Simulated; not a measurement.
Consider a 16-atom cell of (Ga,In)As started in the wurtzite structure, site fractions Ga 0.500, In 0.500, short-range order -0.33 among the nearest mixed sites of the first mixed sublattice (0 is random, a negative value favours unlike neighbours), space group Pmc2_1 at the end, an ordered arrangement that its symmetry holds. Its start:

```
CELL_PARAMETERS angstrom
      8.42971     0.00000     0.00000
      0.00000     7.29909     0.00000
      0.00000     0.00000     6.93759
ATOMIC_POSITIONS crystal
  In 0.00000 0.33212 0.00194
  In 0.50000 0.33212 0.00194
  Ga 0.25000 0.83444 0.00180
  Ga 0.75000 0.83444 0.00180
  Ga 0.25000 0.16556 0.50180
  Ga 0.75000 0.16556 0.50180
  In 0.50000 0.66788 0.50194
  In 0.00000 0.66788 0.50194
  As 0.00000 0.31810 0.38677
  As 0.50000 0.31810 0.38677
  As 0.25000 0.84936 0.36150
  As 0.75000 0.84936 0.36150
  As 0.25000 0.15064 0.86150
  As 0.75000 0.15064 0.86150
  As 0.50000 0.68190 0.88677
  As 0.00000 0.68190 0.88677
```

The mixing enthalpy is taken against the end members in the wurtzite type (which need not be the stable form of GaAs and InAs), relaxed in the same cell and mesh.

Calculation: PBE (plane waves to 420 eV, PAW). Spin–orbit coupling is left out; PBE gaps are too small against experiment. Its k-point mesh 3×4×4, Fermi–Dirac width 0.01 eV.

```json
[
 {"end member": "GaAs", "weight": "0.500", "volume per atom (Å³)": "23.69", "PBE gap (eV)": "0.17"},
 {"end member": "InAs", "weight": "0.500", "volume per atom (Å³)": "29.61", "PBE gap (eV)": "none (inverted: the s-like level lies below the top p-like levels at Γ)"}
]
```

Problem. Predict the alloy's volume, bond lengths, mixing enthalpy and gap.

Solution. 
| Quantity | Result |
|---|---|
| volume per atom | 26.55 Å³ |
| As–In bonds (within 1.22 times the sum of covalent radii) | 2.664 Å on average, from 2.651 to 2.679 (16) |
| As–Ga bonds (within 1.22 times the sum of covalent radii) | 2.508 Å on average, from 2.491 to 2.519 (16) |
| mixing enthalpy per site of the mixed sublattice | 27 meV |
| departure of the mean lattice parameter from Vegard's line | under 0.15 %, inside the noise of the relaxations |
| PBE gap over the mesh and listed points off it | 0.08 eV, a splitting between p-like levels: PBE puts the s-like level below them at Γ (inverted order), so this is no ordinary s–p gap |
